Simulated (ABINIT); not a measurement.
Short convergence ladders for InN (P3m1, 4 atoms in the cell)

```
InN
1.0
    1.76115    -3.05040     0.00000
    1.76115     3.05040     0.00000
    0.00000     0.00000     5.67150
In N
2 2
Direct
  0.66667   0.33333   0.50882
  0.33333   0.66667   0.00000
  0.66667   0.33333   0.87900
  0.33333   0.66667   0.37900
```

Base method: PBE, PAW (JTH v2.0 PBE PAW) (plane waves; ABINIT 10.0.3).

Base settings: pseudos = [In.GGA_PBE-JTH.xml, N.GGA_PBE-JTH.xml]; ecut = 26 Ha; pawecutdg = 52 Ha; pawxcdev = 0; ixc = 11; occopt = 3; tsmear = 0.05 eV; ngkpt = 4 4 2; nshiftk = 1; shiftk = 0 0 0.

The count of work is k-points × plane waves × bands × iterations; it is no time. 

**The k-point mesh at a smearing width of 0.05 eV**

The second cell is the first with its lattice scaled by 0.98.

Only quantities that move along the ladder and can be compared are tabulated.

```tsv
ngkpt	free energy less the last step's (meV/atom)	energy of the compressed cell less the first (meV/atom)	pressure (GPa)	largest difference of a force vector from the last step's (eV/Å)	count of work / last
5 5 3	5.18	70.07	6.88	0.017	0.071
6 6 3	2.36	69.84	6.84	0.011	0.10
8 8 5	0.27	69.61	6.79	0.003	0.24
10 10 5	0.09	69.55	6.78	0.002	0.34
14 14 8	0.00	69.49	6.77	0.000	1.0
```

Coarsest ngkpt that holds the pressure within 0.1 GPa of the last step, with all finer ones: 6 6 3, at 0.10 of the last step's count of work; the step before is off by 0.11 GPa.

Coarsest ngkpt that holds the energy of the compressed cell less the first within 0.5 meV/atom of the last step, with all finer ones: 6 6 3, at 0.10 of the last step's count of work; the step before is off by 0.58 meV/atom.

Coarsest ngkpt that holds the free energy within 0.5 meV/atom of the last step, with all finer ones: 8 8 5, at 0.24 of the last step's count of work; the step before is off by 2.4 meV/atom.

The energy difference between the two cells stays within 1 meV/atom of the last step's from 5 5 3 on, the total only from 8 8 5 on: much of the error is common to both cells and cancels.

**The width of Methfessel-Paxton smearing**

In this ladder: occopt = 6; ngkpt = 7 7 4.

Narrow widths need finer meshes than wide ones, so the last steps can hold mesh noise.

Only quantities that move along the ladder and can be compared are tabulated; pressure and forces are left out, as mesh noise rules them at narrow widths.

| tsmear | free energy less the last step's (meV/atom) |
|---|---|
| 1 eV | 15.33 |
| 0.5 eV | 1.76 |
| 0.3 eV | 0.39 |
| 0.1 eV | 0.00 |

Widest tsmear that holds the free energy within 2 meV/atom of the last step, with all finer ones: 0.5 eV; the step before is off by 15 meV/atom.

On the base run: the starting cell has typed, rounded lattice constants, without a prior relaxation at this level. Its lattice was rescaled by up to half a per cent. One atom was moved a little off its site on purpose. In the base run, with a pressure of about 7 GPa the cell is away from its equilibrium volume at this level. The run gives no clean gap (levels at the Fermi energy touch, overlap or are partly filled at this smearing), which alone does not show that the compound is a metal. Without a gap this mesh is coarse (it stands for a supercell whose shortest vector is 11 Å).

Left out of this page: 2 runs of the series outside the window shown, repeating another row's setting, or not comparable.
